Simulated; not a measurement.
Step 5 of the relaxation of Ga on the Pb site in orthorhombic CsPbBr3, charge +1: positions (Å) and forces (eV/Å). All values below come from PBE, PAW (plane waves to 420 eV). 1×2×1 shifted k-points, no spin polarisation. The relaxation began from host sites, with small random moves.

```
80
Lattice="17.0620 0.0000 0.0000 0.0000 11.8935 0.0000 0.0000 0.0000 16.5253" Properties=species:S:1:pos:R:3:forces:R:3 pbc="T T T"
Cs     0.4234     2.9674     8.1301   -0.0090   -0.0187   -0.0379
Cs     3.7781     8.8929     4.0069   -0.0467    0.0128    0.0045
Cs     4.7128     2.9650     4.2555   -0.0350   -0.0107    0.0119
Cs     8.0418     8.9124     0.1262   -0.0038   -0.0077    0.0207
Ga     0.0000    -0.0767     4.1455    0.0925   -0.0464    0.0100
Pb    -0.0068     5.8620     4.1167    0.0181   -0.1890   -0.0150
Pb     4.2399     0.0169     0.0308    0.0628    0.0125   -0.0317
Pb     4.2727     5.9438    -0.0086   -0.0399    0.0018    0.0322
Br     0.0176     9.2619     4.5262    0.0452   -0.2556    0.0600
Br     1.7306     6.3586     1.7174    0.0329   -0.0048   -0.0456
Br     1.4849    11.6344     2.1093    0.2394   -0.0316   -0.2419
Br     2.0116     0.3073     5.6520    0.2492    0.0276    0.1075
Br     2.4679     5.5287     5.7991    0.0384    0.0253    0.0266
Br     4.1444     2.9652     0.5723    0.0035    0.0068   -0.0028
Br     4.3626     8.9245     7.6912    0.0083   -0.0115    0.0026
Br     6.0129     6.3874     2.4525    0.0137   -0.0028    0.0018
Br     6.0075    11.4577     2.4436    0.0143   -0.0059    0.0133
Br     6.7253     0.4335     6.5646    0.0155    0.0088   -0.0179
Br     6.7598     5.5024     6.5815    0.0162   -0.0014    0.0006
Br     8.3962     2.9681     3.5707    0.0049   -0.0001   -0.0062
Cs     0.4285     2.9919    16.4436    0.0006   -0.0101    0.0495
Cs     3.7841     8.9216    12.2730   -0.0162   -0.0060    0.0097
Cs     4.7190     2.9868    12.5031   -0.0286    0.0093   -0.0073
Cs     8.0701     8.9309     8.3767   -0.0040   -0.0115   -0.0214
Pb    -0.0081     0.0007    12.3970    0.0314   -0.0026   -0.0119
Pb    -0.0062     5.9473    12.3938    0.0120   -0.0025   -0.0036
Pb     4.2398    -0.0242     8.2581    0.0155   -0.0006    0.0173
Pb     4.2689     5.9395     8.2738   -0.0318   -0.0070   -0.0332
Br     0.1058     8.9234    12.9684   -0.0009    0.0054   -0.0020
Br     1.7550     6.3866     9.9385    0.0001    0.0011    0.0110
Br     1.7743    11.4551     9.9485   -0.0162   -0.0102    0.0271
Br     2.4882     0.4354    14.1256   -0.0239    0.0037   -0.0075
Br     2.5010     5.5053    14.0895    0.0019   -0.0008   -0.0121
Br     4.1037     2.9489     8.7711   -0.0055    0.0074   -0.0071
Br     4.3140     8.9394    16.0071   -0.0194   -0.0038    0.0109
Br     6.0180     6.3829    10.7052    0.0193   -0.0011    0.0260
Br     6.0128    11.5058    10.6048    0.0216   -0.0028    0.0196
Br     6.6568     0.3842    14.8409    0.0004   -0.0023   -0.0045
Br     6.7588     5.5116    14.8452    0.0299   -0.0002   -0.0181
Br     8.4267     2.9613    11.8538    0.0068   -0.0361    0.0126
Cs     9.0204     2.9773     8.1296   -0.0022    0.0068   -0.0194
Cs    12.3514     8.9394     4.0020    0.0270   -0.0033   -0.0056
Cs    13.2853     2.9851     4.2493    0.0357   -0.0012   -0.0016
Cs    16.6080     8.9238     0.1336    0.0351    0.0080    0.0378
Pb     8.5290    -0.0003     4.1295   -0.0218   -0.0026    0.0051
Pb     8.5306     5.9461     4.1304   -0.0082    0.0031    0.0030
Pb    12.8581     0.0142     0.0664   -0.0642    0.0178   -0.0968
Pb    12.7887     5.9488    -0.0114    0.0298    0.0111    0.0387
Br     8.6597     8.9252     4.6918    0.0031   -0.0002    0.0036
Br    10.2975     6.3930     1.6837   -0.0085    0.0004   -0.0055
Br    10.3282    11.4591     1.6962    0.0096   -0.0076    0.0084
Br    11.0443     0.4361     5.8241    0.0018    0.0050   -0.0044
Br    11.0511     5.5048     5.8075   -0.0088    0.0015    0.0014
Br    12.6957     2.9668     0.5702   -0.0055   -0.0099   -0.0033
Br    12.9084     8.9286     7.6889   -0.0027    0.0044   -0.0002
Br    14.5954     6.3549     2.4631   -0.0568   -0.0079   -0.0349
Br    15.0333    11.6226     2.6353   -0.3992   -0.0311   -0.2623
Br    15.5231     0.2816     6.1106   -0.2501    0.0830    0.3832
Br    15.3235     5.5346     6.5531   -0.0332    0.0209    0.0441
Br    16.9864     2.6815     3.7203    0.0041    0.4342   -0.0475
Cs     8.9951     2.9659    16.4105   -0.0017    0.0097    0.0193
Cs    12.3391     8.9141    12.2841    0.0276   -0.0101    0.0063
Cs    13.2695     2.9662    12.5242    0.0134    0.0048   -0.0104
Cs    16.6077     8.9056     8.3604    0.0196    0.0029   -0.0406
Pb     8.5541     0.0015    12.3954    0.0111    0.0010    0.0011
Pb     8.5301     5.9465    12.3914   -0.0068    0.0002    0.0013
Pb    12.8510    -0.0083     8.2001   -0.1036   -0.0231    0.0678
Pb    12.7837     5.9477     8.2649    0.0366   -0.0083   -0.0243
Br     8.6322     8.9313    12.9309   -0.0034    0.0377   -0.0131
Br    10.2966     6.3841     9.9430   -0.0225   -0.0017    0.0128
Br    10.4026    11.5117     9.9500    0.0316    0.0078   -0.0137
Br    11.0446     0.3807    14.1916    0.0108   -0.0051    0.0266
Br    11.0380     5.5106    14.0851   -0.0150    0.0002   -0.0241
Br    12.7451     2.9531     8.7855    0.0228   -0.0006   -0.0139
Br    12.9472     8.9405    16.0179    0.0068    0.0089    0.0194
Br    14.5568     6.3892    10.7019   -0.0112    0.0032    0.0037
Br    14.5765    11.4595    10.6574    0.0102   -0.0048   -0.0063
Br    15.2842     0.4360    14.8423   -0.0141    0.0059    0.0005
Br    15.2963     5.5039    14.8491   -0.0060    0.0025   -0.0080
Br    16.9486     2.9675    11.8219   -0.0054   -0.0029    0.0046
```

The cell's energy here lies 0.27 eV above the relaxed end, reached after 18 steps.
